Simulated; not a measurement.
Start of a relaxation of hcp Hf (1 0 0) on wurtzite ZnO (1 0 0) (film strained to the substrate, started from cuts of the bulks and a machine-learned relaxation; slabs Zn10O10 and Hf8, which can lie off the formulas), prepared with a machine-learned potential:…

```
CELL_PARAMETERS angstrom
      5.29379     0.00000     0.18517
      0.00000     3.27949    -0.06385
     -1.13625    -0.35780    25.31376
ATOMIC_POSITIONS crystal
  Zn 0.62302 0.18858 0.01116
  Zn 0.14941 0.15354 0.09226
  O  0.00891 0.12853 0.01994
  O  0.52382 0.16239 0.09009
  Zn 0.65007 0.67100 0.12662
  Zn 0.15351 0.68805 0.20390
  O  0.02874 0.66385 0.12946
  O  0.53262 0.69082 0.20242
  Zn 0.65439 0.20058 0.24013
  Zn 0.15697 0.22591 0.31677
  O  0.03357 0.19789 0.24172
  O  0.53609 0.22786 0.31513
  Zn 0.65857 0.73789 0.35297
  Zn 0.16209 0.75743 0.43031
  O  0.03804 0.73539 0.35453
  O  0.54037 0.76313 0.42739
  Zn 0.66504 0.27369 0.46444
  Zn 0.14810 0.24820 0.54563
  O  0.03966 0.26601 0.46694
  O  0.53280 0.29279 0.53678
  Hf 0.15930 0.74175 0.64045
  Hf 0.66261 0.20924 0.60786
  Hf 0.15115 0.23839 0.74046
  Hf 0.65480 0.70217 0.71145
  Hf 0.13976 0.72746 0.84535
  Hf 0.64490 0.19495 0.81601
  Hf 0.13021 0.23052 0.94915
  Hf 0.62967 0.69904 0.91633
```

These are PBE (plane waves to 420 eV, PAW) values and carry that method's errors. Scalar-relativistic, without spin–orbit coupling; the runs are not spin-polarised. Its k-point mesh 6×9×1, Fermi–Dirac width 0.05 eV.

Held fixed: cell quantities a, b, gamma; free forces relaxed under 0.04 eV/Å.

### Question
What does it relax into, and how much energy is released?

### Answer
The energy falls by 0.535 eV, and the end has space group P1.

```
CELL_PARAMETERS angstrom
      5.29288     0.00029     0.20970
     -0.00187     3.28008    -0.01380
     -1.03040     0.03561    25.64617
ATOMIC_POSITIONS crystal
  Zn 0.63640 0.21422 0.01444
  Zn 0.17344 0.21209 0.09805
  O  0.02719 0.21206 0.02814
  O  0.54974 0.21224 0.08999
  Zn 0.67391 0.71311 0.12822
  Zn 0.17407 0.71385 0.20691
  O  0.05044 0.71282 0.13352
  O  0.55268 0.71359 0.20229
  Zn 0.67336 0.21446 0.23974
  Zn 0.17340 0.21546 0.31710
  O  0.05197 0.21450 0.24330
  O  0.55200 0.21520 0.31352
  Zn 0.67416 0.71608 0.34993
  Zn 0.17408 0.71684 0.42862
  O  0.05278 0.71609 0.35454
  O  0.55058 0.71691 0.42329
  Zn 0.67364 0.21789 0.45878
  Zn 0.13668 0.21558 0.54240
  O  0.04994 0.21747 0.46683
  O  0.52750 0.21771 0.52867
  Hf 0.10652 0.71420 0.64175
  Hf 0.62965 0.21302 0.59975
  Hf 0.09822 0.21525 0.74358
  Hf 0.60572 0.71391 0.70598
  Hf 0.10574 0.71574 0.85086
  Hf 0.59841 0.21452 0.81326
  Hf 0.12945 0.21654 0.95709
  Hf 0.60653 0.71568 0.91508
```
